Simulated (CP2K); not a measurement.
## Short convergence ladders for TaOs3 (P4mm, 4 atoms in the cell)

```yaml
crystal:
  lattice:
    - [3.90322, 0.00000, 0.00000]
    - [0.00000, 3.90322, 0.00000]
    - [0.00000, 0.00000, 3.90322]
  atoms:
    - { symbol: Ta, position: [0.00000, 0.00000, 0.01281] }
    - { symbol: Os, position: [0.00000, 0.50000, 0.50000] }
    - { symbol: Os, position: [0.50000, 0.00000, 0.50000] }
    - { symbol: Os, position: [0.50000, 0.50000, 0.00000] }
```

Base method: LDA (Pade form), GPW, DZVP-MOLOPT-SR-GTH basis, GTH-PADE potentials (GTH_POTENTIALS) (CP2K).

Base settings: CUTOFF = 500 Ry; REL_CUTOFF = 40 Ry; SMEAR/METHOD = FERMI_DIRAC; ELECTRONIC_TEMPERATURE = 1160.45 K; KPOINTS/SCHEME = MONKHORST-PACK 3 3 3; XC_FUNCTIONAL = PADE; Ta/BASIS_SET = DZVP-MOLOPT-SR-GTH-q13; Ta/POTENTIAL = GTH-PADE-q13; Os/BASIS_SET = DZVP-MOLOPT-SR-GTH-q16; Os/POTENTIAL = GTH-PADE-q16.

**The setting basis**

Level: DFT LDA (Pade form), GPW, TZV2P-MOLOPT-SR-GTH basis, GTH-PADE potentials (GTH_POTENTIALS).

Moved along: ADDED_MOS, Ta/BASIS_SET, Os/BASIS_SET.

The second cell is the first with its lattice scaled by 0.98.

The mesh stays at the base's, so the ladder's end is converged at best in this setting alone.

The sets are ordered by size and need not be nested.

Only quantities that move along the ladder and can be compared are tabulated.

| basis (functions) | free energy less the last step's (meV/atom) | energy of the compressed cell less the first (meV/atom) | pressure (GPa) | largest difference of a force vector from the last step's (eV/Å) |
|---|---|---|---|---|
| SZV-MOLOPT-SR-GTH-q13; SZV-MOLOPT-SR-GTH-q16 (40) | 14841.74 | -39.77 | -18.18 | 1.046 |
| DZVP-MOLOPT-SR-GTH-q13; DZVP-MOLOPT-SR-GTH-q16 (104) | 7623.91 | -104.76 | -29.77 | 0.557 |
| TZVP-MOLOPT-SR-GTH-q13; TZVP-MOLOPT-SR-GTH-q16 (140) | 503.76 | -133.28 | -39.21 | 0.124 |
| TZV2P-MOLOPT-SR-GTH-q13; TZV2P-MOLOPT-SR-GTH-q16 (168) | 0.00 | -91.27 | -33.66 | 0.000 |

Coarsest basis (functions) that holds the energy of the compressed cell less the first within 2 meV/atom: not settled: the last two steps still differ by 42 meV/atom, over half the tolerance, so the ladder does not show it.

Coarsest basis (functions) that holds the forces within 0.02 eV/Å: not settled: the last two steps still differ by 0.12 eV/Å, over half the tolerance, so the ladder does not show it.

Coarsest basis (functions) that holds the pressure within 1 GPa: not settled: the last two steps still differ by 5.5 GPa, over half the tolerance, so the ladder does not show it.

**The setting rel cutoff**

The mesh stays at the base's, so the ladder's end is converged at best in this setting alone.

Only quantities that move along the ladder and can be compared are tabulated.

```tsv
REL_CUTOFF	free energy less the last step's (meV/atom)	pressure (GPa)	largest difference of a force vector from the last step's (eV/Å)
20 Ry	-4.19	-29.43	0.034
30 Ry	-0.39	-29.72	0.009
40 Ry	0.00	-29.77	0.001
50 Ry	0.00	-29.77	0.000
60 Ry	0.00	-29.77	0.000
80 Ry	0.00	-29.77	0.000
100 Ry	0.00	-29.77	0.000
```

Coarsest REL_CUTOFF that holds the pressure within 0.1 GPa of the last step, with all finer ones: 30 Ry; the step before is off by 0.33 GPa.

Coarsest REL_CUTOFF that holds the free energy within 0.5 meV/atom of the last step, with all finer ones: 30 Ry; the step before is off by 4.2 meV/atom.

Coarsest REL_CUTOFF that holds the forces within 0.005 eV/Å of the last step, with all finer ones: 40 Ry; the step before is off by 0.009 eV/Å.

On the base run: the starting cell comes from a database of computed structures (which also holds hypothetical and non-ambient phases and stackings), without a prior relaxation at this level. Its lattice was rescaled by up to half a per cent. One atom was moved a little off its site on purpose. Spin polarisation is off. Values carry the incompleteness of an atom-centred basis. In the base run, with a pressure of about -30 GPa the cell is away from its equilibrium volume at this level. Without a gap this mesh is coarse (it stands for a supercell whose shortest vector is 12 Å).

Left out of this page: 1 run of the series failed or unconverged.
